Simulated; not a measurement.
Start from NaOH (space group P2_1/m, No. 11; a = 3.4046 Å, b = 3.3708 Å, c = 5.6976 Å, α = γ = 90.00°, β = 107.23°; layered, stacked along the Cartesian z axis).

Levels (PAW): PBEsol (420 eV, no spin-orbit coupling); HSE06 (420 eV, no spin-orbit coupling).

Its gap is 2.99 eV with PBEsol and 4.83 eV with HSE06.

Now apply this change: a hydrostatic pressure of 10 GPa.

With PBEsol the gap becomes 4.19 eV.

### Question
If the HSE06 correction stayed the same, what would the HSE06 gap be, and what does the HSE06 run give?

### Answer
A rigid correction of +1.84 eV gives 6.03 eV. The HSE06 run gives 6.17 eV, so the correction itself changes by +0.14 eV.

Single points use the geometry relaxed with PBEsol. Load acts through the strain it causes; cell and atoms are relaxed under it. Stability against distortions was not tested. No other phases were tried under pressure. No dispersion term is included in the PBEsol runs.
